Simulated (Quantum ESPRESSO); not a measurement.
## Worked example: self-consistent single point of Fe4N (Pm-3m, 5 atoms in the cell) in Quantum ESPRESSO

Computed with PBEsol, GBRV 1.5 ultrasoft (PBESOL) pseudopotentials (plane waves; Quantum ESPRESSO 7.5).

Input:

```fortran
&control
 calculation = 'scf',
 prefix = 'pwscf',
 outdir = './work',
 pseudo_dir = './',
 tprnfor = .true.,
 tstress = .true.,
/
&system
 ibrav = 1,
 A = 3.6736700000,
 nat = 5,
 ntyp = 2,
 ecutwfc = 50,
 ecutrho = 400,
 occupations = 'smearing',
 smearing = 'fermi-dirac',
 degauss = 0.0073499,
 nspin = 2,
 starting_magnetization(1) = 0.250,
/
&electrons
 conv_thr = 1.0d-9,
 mixing_beta = 0.3,
/
ATOMIC_SPECIES
Fe    55.8450  fe_pbesol_v1.5.uspp.F.UPF
N     14.0070  n_pbesol_v1.2.uspp.F.UPF
ATOMIC_POSITIONS angstrom
Fe    0.0000000000    1.8368350000    1.8368350000
Fe    1.8368350000    0.0000000000    1.8368350000
Fe    1.8368350000    1.8368350000    0.0000000000
Fe    0.0000000000    0.0000000000    0.0000000000
N     1.8368350000    1.8368350000    1.8368350000
K_POINTS automatic
7 7 7  0 0 0
```

Output (repeated stretches shortened):

```
     G-vector sticks info
     --------------------
     sticks:   dense  smooth     PW     G-vecs:    dense   smooth      PW
     Sum        1541     769    233                45145    15967    2601

     bravais-lattice index     =            1
     lattice parameter (alat)  =       6.9422  a.u.
     unit-cell volume          =     334.5777 (a.u.)^3
     number of atoms/cell      =            5
     number of atomic types    =            2
     number of electrons       =        69.00
     number of Kohn-Sham states=           42
     kinetic-energy cutoff     =      50.0000  Ry
     charge density cutoff     =     400.0000  Ry
     scf convergence threshold =      1.0E-09
     mixing beta               =       0.3000
     number of iterations used =            8  plain     mixing
     Exchange-correlation= SLA  PW   PSX  PSC
                           (   1   4  10   8   0   0   0)

     crystal axes: (cart. coord. in units of alat)
               a(1) = (   1.000000   0.000000   0.000000 )
               a(2) = (   0.000000   1.000000   0.000000 )
               a(3) = (   0.000000   0.000000   1.000000 )

     reciprocal axes: (cart. coord. in units 2 pi/alat)
               b(1) = (  1.000000  0.000000  0.000000 )
               b(2) = (  0.000000  1.000000  0.000000 )
               b(3) = (  0.000000  0.000000  1.000000 )

     ./fe_pbesol_v1.5.uspp.F.UPF
     Pseudo is Ultrasoft + core correction, Zval = 16.0
     Using radial grid of  861 points,  6 beta functions with:
     Q(r) pseudized with  8 coefficients,  rinner =    1.000   1.000   1.000
                                                       1.000   1.000

     ./n_pbesol_v1.2.uspp.F.UPF
     Pseudo is Ultrasoft + core correction, Zval =  5.0
     Using radial grid of  729 points,  4 beta functions with:
     Q(r) pseudized with  8 coefficients,  rinner =    0.900   0.900   0.900

     atomic species   valence    mass     pseudopotential
     Fe               16.00    55.84500     Fe( 1.00)
     N                 5.00    14.00700     N ( 1.00)

     Starting magnetic structure
     atomic species   magnetization
     Fe              0.250
     N               0.000

     48 Sym. Ops., with inversion, found

   Cartesian axes

     site n.     atom                  positions (alat units)
         1        Fe     tau(   1) = (   0.0000000   0.5000000   0.5000000  )
         2        Fe     tau(   2) = (   0.5000000   0.0000000   0.5000000  )
         3        Fe     tau(   3) = (   0.5000000   0.5000000   0.0000000  )
         4        Fe     tau(   4) = (   0.0000000   0.0000000   0.0000000  )
         5        N      tau(   5) = (   0.5000000   0.5000000   0.5000000  )

     number of k points=    20  Fermi-Dirac smearing, width (Ry)=  0.0073
                       cart. coord. in units 2pi/alat
        k(    1) = (   0.0000000   0.0000000   0.0000000), wk =   0.0029155
        k(    2) = (   0.0000000   0.0000000   0.1428571), wk =   0.0174927
        k(    3) = (   0.0000000   0.0000000   0.2857143), wk =   0.0174927
   [... 17 lines left out ...]

     Dense  grid:    45145 G-vectors     FFT dimensions: (  45,  45,  45)

     Smooth grid:    15967 G-vectors     FFT dimensions: (  32,  32,  32)

     Initial potential from superposition of free atoms

     starting charge      65.0000, renormalised to      69.0000

     Self-consistent Calculation

     iteration #  1     ecut=    50.00 Ry     beta= 0.30
     Davidson diagonalization with overlap
     ethr =  1.00E-02,  avg # of iterations =  2.6

     total energy              =   -1019.14154512 Ry
     estimated scf accuracy    <       8.06715307 Ry

     total magnetization       =     9.47 Bohr mag/cell
     absolute magnetization    =     9.64 Bohr mag/cell

     iteration #  2     ecut=    50.00 Ry     beta= 0.30
     Davidson diagonalization with overlap
     ethr =  1.00E-02,  avg # of iterations =  3.1

     total energy              =   -1019.63101276 Ry
     estimated scf accuracy    <       5.41707236 Ry

     total magnetization       =     8.31 Bohr mag/cell
     absolute magnetization    =     8.50 Bohr mag/cell

     iteration #  3     ecut=    50.00 Ry     beta= 0.30
     Davidson diagonalization with overlap
     ethr =  7.85E-03,  avg # of iterations =  2.5

     total energy              =   -1020.46603184 Ry
     estimated scf accuracy    <      10.97140330 Ry

     total magnetization       =     8.10 Bohr mag/cell
     absolute magnetization    =     8.73 Bohr mag/cell

   [... 15 blocks of this kind left out ...]

     iteration # 19     ecut=    50.00 Ry     beta= 0.30
     Davidson diagonalization with overlap
     ethr =  5.96E-12,  avg # of iterations =  2.4

     total energy              =   -1020.92580171 Ry
     estimated scf accuracy    <          1.4E-09 Ry

     total magnetization       =     7.98 Bohr mag/cell
     absolute magnetization    =     8.30 Bohr mag/cell

     iteration # 20     ecut=    50.00 Ry     beta= 0.30
     Davidson diagonalization with overlap
     ethr =  2.00E-12,  avg # of iterations =  1.8

     Magnetic moment per site  (integrated on atomic sphere of radius R)
     atom   1 (R=0.206)  charge= 12.8215  magn=  1.5700
     atom   2 (R=0.206)  charge= 12.8215  magn=  1.5700
     atom   3 (R=0.206)  charge= 12.8215  magn=  1.5700
     atom   4 (R=0.206)  charge= 12.7608  magn=  2.6636
     atom   5 (R=0.206)  charge=  4.0772  magn= -0.0074

     End of self-consistent calculation

 ------ SPIN UP ------------

          k = 0.0000 0.0000 0.0000 (  2007 PWs)   bands (ev):

   -69.9386 -69.3007 -69.2456 -69.2456 -36.1209 -36.1209 -36.1209 -35.7827
   -35.7827 -35.7827 -35.3232 -35.3232 -35.3232 -35.3157 -35.3157 -35.3157
     0.1787  11.1190  13.0777  13.0777  13.0777  13.5579  13.5579  13.8041
    13.8041  13.8041  15.8094  15.8094  15.8094  16.8704  16.8704  17.5443
    17.5443  18.1311  18.1311  18.1311  18.1596  18.1596  18.1596  18.1966
    21.5836  23.4330

          k = 0.0000 0.0000 0.1429 (  1999 PWs)   bands (ev):

   -69.9384 -69.2984 -69.2480 -69.2455 -36.1191 -36.1191 -36.1185 -35.7808
   -35.7808 -35.7791 -35.3248 -35.3248 -35.3237 -35.3236 -35.3177 -35.3177
     0.2934  11.1954  12.4749  12.7499  12.7499  13.6882  13.6883  13.8906
    14.1618  14.1618  15.7025  15.8981  15.8981  16.9048  16.9675  17.4952
    17.5485  17.9176  17.9176  18.0964  18.1314  18.1330  18.1330  18.1581
    21.7111  22.6911

   [... 18 blocks of this kind left out ...]

 ------ SPIN DOWN ----------

          k = 0.0000 0.0000 0.0000 (  2007 PWs)   bands (ev):

   -67.1822 -67.1197 -67.1197 -66.3268 -33.9327 -33.9327 -33.9327 -33.1977
   -33.1977 -33.1977 -33.1600 -33.1600 -33.1600 -32.5774 -32.5774 -32.5774
     0.3138  11.5317  13.1838  13.1838  13.1838  14.9937  14.9937  15.3071
    15.3071  15.3071  17.8635  17.8635  17.8635  18.5593  18.5593  20.0993
    20.0993  20.0993  20.2335  20.2335  20.2955  20.7421  20.7421  20.7421
    23.7221  23.7228

          k = 0.0000 0.0000 0.1429 (  1999 PWs)   bands (ev):

   -67.1794 -67.1224 -67.1197 -66.3269 -33.9306 -33.9306 -33.9297 -33.1987
   -33.1962 -33.1962 -33.1618 -33.1618 -33.1606 -32.5820 -32.5793 -32.5793
     0.4273  11.5477  12.7590  13.0050  13.0050  15.0846  15.1561  15.4008
    15.5524  15.5524  17.7357  17.9651  17.9651  18.5718  18.6747  20.0193
    20.0193  20.0997  20.1259  20.1300  20.2255  20.3468  20.3468  20.7423
    23.0299  23.2665

   [... 18 blocks of this kind left out ...]

     the Fermi energy is    18.5520 ev

!    total energy              =   -1020.92580172 Ry
     estimated scf accuracy    <          2.0E-10 Ry
     smearing contrib. (-TS)   =      -0.01369219 Ry
     internal energy E=F+TS    =   -1020.91210953 Ry

     The total energy is F=E-TS. E is the sum of the following terms:
     one-electron contribution =    -461.86213825 Ry
     hartree contribution      =     273.88176690 Ry
     xc contribution           =    -121.31769776 Ry
     ewald contribution        =    -711.61404043 Ry

     total magnetization       =     7.98 Bohr mag/cell
     absolute magnetization    =     8.30 Bohr mag/cell

     convergence has been achieved in  20 iterations

     Forces acting on atoms (cartesian axes, Ry/au):

     atom    1 type  1   force =     0.00000000    0.00000000    0.00000000
   [... zero for the other atoms too ...]

     Total force =     0.000000     Total SCF correction =     0.000000

          total   stress  (Ry/bohr**3)                   (kbar)     P=       49.12
   0.00033391   0.00000000   0.00000000           49.12        0.00        0.00
   0.00000000   0.00033391   0.00000000            0.00       49.12        0.00
   0.00000000   0.00000000   0.00033391            0.00        0.00       49.12

   JOB DONE.
```

The run converged in 20 iterations.

The starting cell comes from a database of computed structures (which also holds hypothetical and non-ambient phases and stackings), without a prior relaxation at this level. The magnetic order is the one reached from the typed start; others were not searched systematically. With a pressure of about 5 GPa the cell is away from its equilibrium volume at this level.

Cost on one core of a shared machine: roughly 2 min.
